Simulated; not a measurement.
MoN2 (model structure, started from the MoS2 type, R3m, No. 160, 3 atoms in the cell): properties by level of theory

```
level (code)         lattice constant a (Å)  lattice parameter c (Å)  cohesive energy (eV/atom)
-------------------  ----------------------  -----------------------  -------------------------
LDA                          3.056                   11.261                       6.46
PBE                          3.078                   12.156                       5.15
PBE-D3(BJ)                   3.077                   11.529                       5.45
```

The program's density-functional and Hartree–Fock values are scalar-relativistic unless marked +SOC, with PAW data made under PBE.

Free atoms are spin-polarised, in the lowest state found; at levels without +SOC their spin–orbit coupling is left out.

The computed numbers hold no vibrational or temperature effects.

A model structure was made by putting elements into a prototype or built by hand; it is no filed structure, need not be a known phase, and can be a saddle point held by its symmetry.

The program is a code for electronic structure.
